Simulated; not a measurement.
Start from SiC in the zinc blende structure (space group F-43m, No. 216; a = 4.380 Å). Axes: x, y, z lie along the cube axes.

Level of theory: Kohn–Sham DFT with the PBE functional, run with PAW and 420 eV plane waves, no spin-orbit coupling, earlier PAW set.

For the base:

```
Quantity                             Value
-------------------  ---------------------
Smallest direct gap                4.53 eV
Valley order         X along ⟨100⟩ 1.37 eV
```

It is then changed as follows: the symmetric strain tensor [-0.0185 -0.0031 0.0034; -0.0031 0.0079 0.0054; 0.0034 0.0054 0.0264]; the atoms relax in the strained cell.

How does this affect the smallest direct gap?

The smallest direct gap decreases by 0.107 eV, from 4.53 eV to 4.43 eV.

How does this affect the stress?

The stress (xx, yy, zz, yz, xz, xy; compression positive) amounts to (2.48, -3.43, -8.74, -2.35, -1.55, 1.47) GPa.

Estimate the effect on the valley order.

The valley order (the lowest conduction-band minima on the path, energy above the VBM, named in the base's zone) goes from X along ⟨100⟩ 1.37 eV to X along [100] 1.02 eV; X along [010] 1.25 eV; X along [001] 1.41 eV.

No phonon test of stability was made.
